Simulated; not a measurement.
Take TaC in the rock salt structure (space group Fm-3m, No. 225) as the base.

```
CELL_PARAMETERS angstrom
      0.00000     2.23115     2.23115
      2.23115     0.00000     2.23115
      2.23115     2.23115     0.00000
ATOMIC_POSITIONS crystal
  C  0.00000 0.00000 0.00000
  Ta 0.50000 0.50000 0.50000
```

Cartesian axes are those of the cell as printed.

The values are results of DFT with r2SCAN, PAW potentials and a 500 eV plane-wave cutoff, spin-orbit coupling left out, not measurements.

Before the change:

| Property | Value |
|---|---|
| Pressure | 0.0 GPa |
| Shortest interatomic distance | 2.231 Å |

Modification: the symmetric strain tensor [-0.0055 0.0050 -0.0058; 0.0050 -0.0073 -0.0069; -0.0058 -0.0069 -0.0048]; the atoms relax in the strained cell.

Q: What does the calculation give for the pressure after the change?

A: The pressure (mean of the normal stresses, compression positive) goes from zero to 6.3 GPa.

Q: What happens to the energy relative to the base?

A: The energy goes up by 6.5 meV/atom.

Q: What does the calculation give for the shortest interatomic distance after the change?

A: The shortest interatomic distance drops by 0.016 Å to 2.215 Å.

Without a gap, meshes like the base's 18×18×18 leave anisotropic stresses uncertain by several tenths of a GPa, and small strain energies with them. Stability against distortions was not tested. The final runs are not spin-polarised. An odd electron count without spin: TaC.
